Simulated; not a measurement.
# Element substitutions in TaS2

The reference is TaS2 in the CdI2 type structure (space group P-3m1, No. 164).

```
TaS2
1.0
    3.27467     0.00000     0.00000
   -1.63734     2.83595     0.00000
    0.00000     0.00000     5.58770
Ta S
1 2
Direct
  0.00000   0.00000   0.00000
  0.33333   0.66667   0.27745
  0.66667   0.33333   0.72255
```

Each row replaces one element on all its sites; cell and atoms are relaxed.

All numbers come from PBEsol-D3(BJ)/PAW, scalar-relativistic without spin-orbit coupling.

### Question
Undistorted TaS2 in this cell is a metal. Only one of these substitutions opens a band gap. Which?
(A) S → Se
(B) S → P
(C) S → Si
(D) Ta → Hf

### Answer
D, Ta → Hf. Computed: Ta → Hf: 0.45 eV; S → P: zero; S → Si: zero; S → Se: zero

Swap products start from the parent's structure and symmetry; they can be hypothetical, and stability was not tested. Run without spin polarisation: TaP2 (odd electron count), TaSi2 (odd electron count) and TaSe2 (odd electron count). The three-atom cells leave out the charge density waves that TaS2 and TaSe2 form in this structure type.
